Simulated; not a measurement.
The reference is PbI2 in the CdI2 type structure (space group P-3m1, No. 164; a = 4.560 Å, c = 7.054 Å). Axes: x lies along a and z along c of the hexagonal cell.

The values are results of Kohn–Sham DFT with the r2SCAN+rVV10 functional, run with PAW and 500 eV plane waves, no spin-orbit coupling, not measurements.

Before the change:

| Item | Value |
|---|---|
| Shortest interatomic distance | 3.236 Å |
| Band gap | 2.58 eV |
| Electron mass | 1.3 mₑ along k, 0.24 mₑ across (at A) |

It is then changed as follows: biaxial strain −4.20 %, plane normal [001], relaxed out of plane (Cartesian); in-plane vectors clamped, the third vector and the atoms free.

Question: Predict the new shortest interatomic distance, band gap and electron mass.

Answer: The shortest interatomic distance falls by 0.025 Å (3.236 Å → 3.211 Å); the band gap goes up by 0.11 eV, from 2.58 eV to 2.69 eV; the electron mass becomes 0.91 mₑ along k, 0.23 mₑ across (at A) (base: 1.3 mₑ along k, 0.24 mₑ across (at A)).

With I and Pb present, leaving out spin-orbit coupling can change the band edges. Effective masses come from finite differences of ±0.01 Å⁻¹. Along k means along the line from Γ to the band edge. No phonon test of stability was made.
